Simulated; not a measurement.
Step 6 of a relaxation of a melt-quenched model of amorphous C₁₂₈. It is a model cell: composition and starting density were chosen by hand, and all elements were melted together.

```
C
1.0
   10.05178     0.07044    -0.08633
    0.07044     9.80991     0.13129
   -0.08633     0.13129    10.03179
C
128
Direct
  0.94431   0.47266   0.52842
  0.72295   0.97076   0.58175
  0.68057   0.70917   0.56599
  0.96648   0.75210   0.63381
  0.86400   0.66892   0.11473
  0.84119   0.42346   0.79732
  0.95904   0.81583   0.25388
  0.18962   0.77111   0.77936
  0.62744   0.48363   0.23166
  0.45672   0.77898   0.41225
  0.69659   0.87124   0.11144
  0.01642   0.33910   0.53124
  0.98167   0.15534   0.13823
  0.49894   0.13918   0.27035
  0.51806   0.26010   0.47461
  0.22802   0.16896   0.11985
  0.13171   0.41555   0.45401
  0.03309   0.16227   0.87746
  0.74734   0.74258   0.16726
  0.72951   0.23769   0.64597
  0.62499   0.26993   0.90475
  0.54834   0.71849   0.81980
  0.44067   0.81632   0.81303
  0.15897   0.66006   0.45388
  0.57685   0.23018   0.03298
  0.13650   0.78302   0.52384
  0.19173   0.55334   0.24735
  0.77920   0.29574   0.51131
  0.96765   0.47080   0.83267
  0.28708   0.49658   0.69111
  0.43226   0.87842   0.51131
  0.61680   0.44759   0.36582
  0.69464   0.54783   0.57834
  0.13269   0.83666   0.88605
  0.25839   0.26661   0.81881
  0.43292   0.20385   0.00853
  0.97008   0.22503   0.76580
  0.46744   0.95683   0.83112
  0.51442   0.59807   0.74767
  0.17096   0.16018   0.89532
  0.37812   0.60879   0.72493
  0.66728   0.92014   0.33994
  0.21487   0.76651   0.11455
  0.62132   0.21647   0.27415
  0.94612   0.85870   0.38209
  0.58666   0.79271   0.34027
  0.71401   0.05779   0.83309
  0.81211   0.45545   0.54165
  0.97030   0.40858   0.24435
  0.34467   0.39540   0.58605
  0.86231   0.60848   0.99009
  0.55241   0.59337   0.16838
  0.38287   0.92999   0.14736
  0.32877   0.74052   0.77089
  0.19051   0.23672   0.68817
  0.65517   0.73157   0.90377
  0.64302   0.27671   0.15219
  0.11795   0.05056   0.52423
  0.22712   0.50670   0.95233
  0.09792   0.44904   0.31078
  0.18726   0.92243   0.51479
  0.27156   0.37232   0.46769
  0.99911   0.86803   0.90103
  0.93630   0.92996   0.15861
  0.08703   0.54242   0.51978
  0.24171   0.64531   0.35151
  0.11071   0.21052   0.17556
  0.45728   0.57427   0.07605
  0.73176   0.50781   0.81827
  0.58123   0.69176   0.45855
  0.84014   0.19682   0.99194
  0.58247   0.34354   0.68514
  0.47737   0.34004   0.58035
  0.20793   0.12318   0.61588
  0.58427   0.99393   0.91697
  0.98214   0.09947   0.47229
  0.62111   0.71031   0.22213
  0.06403   0.31028   0.67913
  0.90497   0.01020   0.37915
  0.85124   0.37510   0.17856
  0.52975   0.28809   0.81029
  0.08139   0.33234   0.23091
  0.75359   0.20625   0.87728
  0.71460   0.07680   0.67351
  0.32590   0.81003   0.20247
  0.32553   0.29753   0.36011
  0.40163   0.21631   0.84725
  0.21705   0.84806   0.00327
  0.32584   0.93555   0.56506
  0.88515   0.85682   0.82147
  0.33112   0.34474   0.22208
  0.71905   0.40082   0.16326
  0.93040   0.04478   0.22901
  0.92999   0.95281   0.00400
  0.12009   0.64651   0.13337
  0.34007   0.51946   0.04762
  0.92785   0.22984   0.48841
  0.39942   0.07022   0.77275
  0.43108   0.20164   0.38116
  0.34659   0.73879   0.32380
  0.10912   0.71262   0.67451
  0.50537   0.02132   0.17164
  0.60099   0.54456   0.46041
  0.64293   0.95800   0.19880
  0.73619   0.81985   0.62264
  0.23211   0.08303   0.00665
  0.98209   0.69121   0.18030
  0.85598   0.79550   0.70483
  0.30038   0.96150   0.03180
  0.62478   0.49727   0.71462
  0.22427   0.42380   0.82606
  0.64806   0.29523   0.40597
  0.82713   0.27431   0.76135
  0.98855   0.79354   0.50517
  0.98060   0.55090   0.94304
  0.32293   0.04842   0.65572
  0.87910   0.25823   0.10243
  0.74804   0.98173   0.43173
  0.08590   0.44173   0.75606
  0.13862   0.55455   0.65960
  0.35283   0.23321   0.12857
  0.95730   0.10313   0.99347
  0.53162   0.08436   0.03247
  0.74663   0.61702   0.90762
  0.79802   0.93744   0.90463
  0.67383   0.86991   0.96595
  0.11145   0.56409   0.00412
  0.29305   0.47164   0.17953
```

Computed with PBE, scalar-relativistic without spin-orbit coupling (plane waves to 420 eV, PAW). Sampling: one k-point at (1/4, 1/4, 1/4); Fermi-Dirac width 0.05 eV; no spin polarisation.

Problem. Predict the force on each atom.

Solution. 
```csv
atom,Fx,Fy,Fz
C1,-0.13,0.05,0.09
C2,0.00,0.02,0.18
C3,-0.17,0.04,0.02
C4,0.08,0.17,-0.19
C5,0.07,0.12,0.15
C6,0.10,-0.09,-0.02
C7,0.02,-0.02,0.01
C8,0.09,0.00,-0.05
C9,0.05,0.10,0.22
C10,0.06,0.19,0.16
C11,-0.22,-0.22,-0.04
C12,0.15,-0.03,0.02
C13,0.01,-0.03,-0.27
C14,-0.41,0.17,-0.28
C15,-0.03,0.00,0.00
C16,0.32,0.27,0.14
C17,-0.16,-0.16,-0.01
C18,-0.03,-0.06,-0.15
C19,-0.03,-0.07,-0.27
C20,-0.31,0.05,0.17
C21,-0.13,-0.06,0.12
C22,-0.04,0.03,0.10
C23,-0.01,0.09,-0.06
C24,-0.27,-0.02,0.08
C25,0.06,-0.09,-0.04
C26,0.00,-0.01,0.11
C27,-0.09,0.01,-0.08
C28,0.14,-0.20,-0.22
C29,-0.09,0.03,0.16
C30,-0.01,0.43,-0.19
C31,-0.13,-0.08,-0.12
C32,0.01,-0.04,-0.04
C33,0.00,-0.08,-0.12
C34,0.04,0.08,0.10
C35,-0.10,-0.25,0.27
C36,0.13,-0.04,-0.27
C37,-0.02,0.09,0.01
C38,0.14,0.14,0.04
C39,0.21,-0.13,0.13
C40,0.11,0.33,-0.05
C41,0.00,0.00,-0.02
C42,-0.12,-0.31,0.18
C43,0.22,0.09,-0.03
C44,0.16,0.00,0.06
C45,-0.03,-0.04,-0.06
C46,-0.02,0.01,-0.04
C47,-0.01,-0.03,0.01
C48,0.11,0.10,0.01
C49,-0.06,-0.04,0.00
C50,0.01,-0.07,-0.09
C51,-0.13,0.07,0.05
C52,0.00,0.13,-0.09
C53,0.11,0.12,0.14
C54,-0.28,-0.22,-0.06
C55,-0.03,0.05,-0.08
C56,0.02,-0.15,0.00
C57,-0.04,0.00,-0.01
C58,-0.16,0.02,-0.15
C59,0.08,-0.05,0.00
C60,0.28,-0.11,-0.22
C61,0.18,0.09,0.08
C62,0.02,0.12,0.11
C63,0.12,-0.07,-0.08
C64,0.00,0.07,-0.07
C65,0.26,-0.10,-0.10
C66,0.09,0.12,0.05
C67,0.01,-0.07,-0.20
C68,-0.02,-0.14,-0.08
C69,0.09,0.03,0.05
C70,0.01,-0.22,-0.04
C71,0.16,-0.17,0.01
C72,0.46,0.13,-0.05
C73,-0.10,-0.13,0.08
C74,0.19,-0.05,-0.09
C75,-0.07,-0.10,-0.12
C76,0.12,0.09,0.12
C77,0.13,0.11,0.38
C78,-0.08,-0.02,-0.05
C79,-0.42,0.09,0.17
C80,-0.13,0.27,-0.19
C81,-0.10,0.03,-0.08
C82,-0.26,0.02,0.32
C83,0.05,0.07,-0.07
C84,-0.01,0.01,-0.18
C85,-0.21,-0.14,-0.14
C86,0.02,-0.15,-0.16
C87,-0.02,0.00,0.10
C88,-0.29,0.03,-0.03
C89,-0.12,0.12,-0.03
C90,-0.16,0.07,0.04
C91,-0.10,0.35,-0.14
C92,0.07,-0.10,0.08
C93,0.00,-0.10,0.06
C94,-0.03,-0.03,0.04
C95,0.02,-0.07,-0.04
C96,-0.08,0.06,-0.04
C97,-0.17,0.05,0.02
C98,-0.10,0.03,0.00
C99,0.00,-0.08,0.15
C100,0.13,0.04,-0.03
C101,-0.02,-0.13,0.10
C102,0.22,-0.10,0.13
C103,0.03,0.13,-0.03
C104,0.15,0.14,-0.04
C105,0.05,0.03,-0.02
C106,-0.18,-0.25,0.12
C107,0.01,-0.13,-0.01
C108,-0.07,-0.05,-0.01
C109,-0.07,-0.15,0.00
C110,-0.20,-0.14,-0.03
C111,-0.22,-0.17,0.10
C112,0.13,-0.02,0.06
C113,0.15,0.05,0.03
C114,-0.10,-0.12,-0.08
C115,0.12,0.07,0.00
C116,0.08,-0.04,0.15
C117,-0.04,0.15,0.25
C118,0.36,0.16,-0.24
C119,0.02,-0.10,0.15
C120,0.05,0.23,-0.07
C121,0.09,-0.10,0.40
C122,0.00,-0.06,-0.07
C123,-0.14,0.09,0.06
C124,-0.03,-0.15,-0.20
C125,0.11,-0.20,0.02
C126,0.12,0.29,-0.02
C127,-0.05,0.06,0.05
C128,0.19,-0.04,-0.04
```
(forces in eV/Å)
